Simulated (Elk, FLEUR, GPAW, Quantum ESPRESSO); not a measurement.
One structure in several programs: SmSn3 (Pm-3m, 4 atoms in the cell)

Self-consistent single point.

```yaml
crystal:
  lattice:
    - [4.69559, 0.00000, 0.00000]
    - [0.00000, 4.69559, 0.00000]
    - [0.00000, 0.00000, 4.69559]
  atoms:
    - { symbol: Sm, position: [0.00000, 0.00000, 0.00000], spin: 5.0 }
    - { symbol: Sn, position: [0.50000, 0.00000, 0.50000] }
    - { symbol: Sn, position: [0.00000, 0.50000, 0.50000] }
    - { symbol: Sn, position: [0.50000, 0.50000, 0.00000] }
```
(The spins are starting values, not results.)

All programs got the same cell, k-point mesh and kind of occupations, and the same starting moments (in Elk's words: spinpol = true; swidth = 0.00367493 Ha); potentials, basis and cutoffs are each program's usual ones.

```json
[
 {"code": "Elk", "model": "LDA (PW92), all-electron FP-LAPW, Elk's shipped species files, APW+lo basis with extra local orbitals", "size of the net moment (μB/atom)": "1.46", "cutoff": "rgkmax 7.5"},
 {"code": "FLEUR", "model": "LDA (Perdew-Zunger), all-electron FLAPW (FLEUR), scalar-relativistic valence", "size of the net moment (μB/atom)": "1.45", "cutoff": "Kmax 3.8 1/bohr"},
 {"code": "GPAW", "model": "LDA (Perdew-Wang 92), GPAW PAW datasets LDA (gpaw-data 1.0.1)", "size of the net moment (μB/atom)": "1.45", "cutoff": "800 eV"},
 {"code": "Quantum ESPRESSO", "model": "LDA (PZ), SSSP 1.1.2 efficiency (PBE) pseudopotentials", "size of the net moment (μB/atom)": "1.45", "cutoff": "50 Ry"}
]
```

The starting cell comes from a database of computed structures (which also holds hypothetical and non-ambient phases and stackings), without a prior relaxation at this level. Its lattice was rescaled by a random factor within 2.5 % of one. On Elk's run: Spin-orbit coupling is off. With one magnetic atom in the cell only a parallel order is possible. With U or open f shells several self-consistent states can exist. The f electrons are in the valence without U or exact exchange, which can misplace them near the Fermi level. Spin-orbit terms, which matter for f shells, are left out. Values depend on the basis (sphere radii, cutoffs, local orbitals), which need not be converged.

Q: Why do the programs differ, and what cannot be compared?

A: Differences of this kind can come from the potentials, where these differ, and from what each basis and cutoff leave unconverged. The zero of total energies and Fermi levels follows the potentials and each program's conventions, so they are not compared here. Elk and FLEUR treat all electrons, but the usual bases taken here (sphere radii, linearisation, local orbitals, empty states) were not tested for convergence, so the values are no reference for the others. The same LDA comes in different parametrisations, which differ slightly. Site moments depend on each program's spheres or projections; the total moment of the cell does not.

Left out of this page: unnamed code (with a known weakness of the program).
